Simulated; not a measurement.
Mg₂Si under load (space group Immm), r2SCAN with spin-orbit coupling, rigid bands. Condition of this run: uniaxial stress along [110] of -2 GPa (compression positive) (the target of the relaxation). Band gap 0.33 eV, N_c = 5.75e18 cm⁻³ and N_v = 2.27e19 cm⁻³ at 300 K, conductivity masses along x (a = (0.03, 3.19, 3.16) Å; b = (3.19, 0.03, 3.16) Å; c = (3.23, 3.23, 0.00) Å) of 0.209 mₑ (electrons) and 0.409 mₑ (holes). Take k_BT = 0.02585 eV.

A film of it is 5 nm thick, with its normal along x (not along the stress axis). Estimate the confinement energies in an infinite well.

ħ²π²/(2m t²) = 0.376 eV·nm²/(m/mₑ × t²) gives 72.0 meV for electrons and 36.8 meV for holes, so the gap would widen to about 0.44 eV. Finite barriers and nonparabolic bands lower this, and with several valleys or bands the heaviest mass along the normal sets the lowest level, not this average.

Find the intrinsic carrier density and the intrinsic Fermi level.

n_i = √(N_c N_v) exp(−E_g/2k_BT) = 1.14e19 × exp(−6.38) = 1.9e16 cm⁻³. The level lies (k_BT/2) ln(N_v/N_c) = 18 meV from mid-gap (positive towards the conduction band). Each 0.1 eV added to the gap lowers n_i by a factor of 6.9.

Rigid bands with the computed gap; masses take one relaxation time for all states.
